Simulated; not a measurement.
## C: point defects

Take an 8-atom supercell of C in the graphite type structure (space group P6_3/mmc, No. 194; layered, stacked along the Cartesian z axis) at its relaxed geometry as the base.

```
C
1.0
    3.68303    -2.12640     0.00000
    1.22768     2.12640     0.00000
    0.00000     0.00000     6.67065
C
8
Direct
  0.00000   0.00000   0.25000
  0.50000   0.50000   0.25000
  0.00000   0.00000   0.75000
  0.50000   0.50000   0.75000
  0.83333   0.50000   0.25000
  0.33333   0.00000   0.25000
  0.16667   0.50000   0.75000
  0.66667   0.00000   0.75000
```

One neutral defect a cell, atoms relaxed at fixed cell.

Computed with r2SCAN+rVV10, spin-orbit coupling left out.

| case | pressure | largest displacement of a host atom from its site in the perfect cell, less a common shift (see below) |
|---|---|---|
| perfect supercell | 0.0 GPa | – |
| As on a C site, symmetric start | 81.6 GPa | 2.91 Å |
| C vacancy | -3.1 GPa | 1.58 Å |
| H interstitial (started 1.80 Å from the nearest host atom), symmetric start | 6.6 GPa | 0.39 Å |
| Li interstitial (started 1.86 Å from the nearest host atom) | 8.9 GPa | 0.72 Å |
| Li interstitial (started 1.80 Å from the nearest host atom) | 8.8 GPa | 0.72 Å |

In so small a cell the defect repeats every few ångströms: this is an ordered compound, not a dilute defect. For As and the vacancy, displacements are measured relative to the intact carbon sheet, and so count the full slide between the sheets. For the interstitials they are measured from midway between the two sheets' shifts, and count only half of it, so the two groups can't be compared directly. The displacements include whole carbon sheets sliding past each other, not only distortion around the defect: in both Li cells the slide makes up most of the displacement and takes the sheets from AB to AA stacking. The mesh was chosen for an insulator and is coarse for the gapless case. Defects with a symmetric start kept the site's symmetry and may sit on a saddle; the others started slightly shaken. The final runs are not spin-polarised.
